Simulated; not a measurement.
**A computed series for TiC: response to strain**

The parent structure is TiC in the rock salt structure (space group Fm-3m, No. 225; relaxed with 0.1 eV smearing).

```xyz
2
Lattice="0.0000 2.1665 2.1665 2.1665 0.0000 2.1665 2.1665 2.1665 0.0000" Properties=species:S:1:pos:R:3 pbc="T T T"
Ti     0.0000     0.0000     0.0000
C      2.1665     2.1665     2.1665
```

Cartesian axes are those of the cell as printed.

Strains are applied to the cell and any free atomic positions relax; under biaxial strain the out-of-plane vector relaxes too.

Level of theory: PBE/PAW, without spin-orbit coupling.

Candidates:
(a) biaxial strain +1.67 %, plane normal [111], relaxed out of plane
(b) biaxial strain +1.25 %, plane normal [111], relaxed out of plane
(c) biaxial strain +2.50 %, plane normal [111], relaxed out of plane
(d) biaxial strain +0.42 %, plane normal [111], relaxed out of plane
(e) biaxial strain +2.08 %, plane normal [111], relaxed out of plane

**Question.** Order them by out-of-plane strain, highest first.

**Answer.** (d) biaxial strain +0.42 %, plane normal [111], relaxed out of plane (-0.24 %), (b) biaxial strain +1.25 %, plane normal [111], relaxed out of plane (-0.72 %), (a) biaxial strain +1.67 %, plane normal [111], relaxed out of plane (-0.96 %), (e) biaxial strain +2.08 %, plane normal [111], relaxed out of plane (-1.20 %), (c) biaxial strain +2.50 %, plane normal [111], relaxed out of plane (-1.44 %)

Whether these cells are dynamically stable was not tested. All final runs are without spin polarisation.
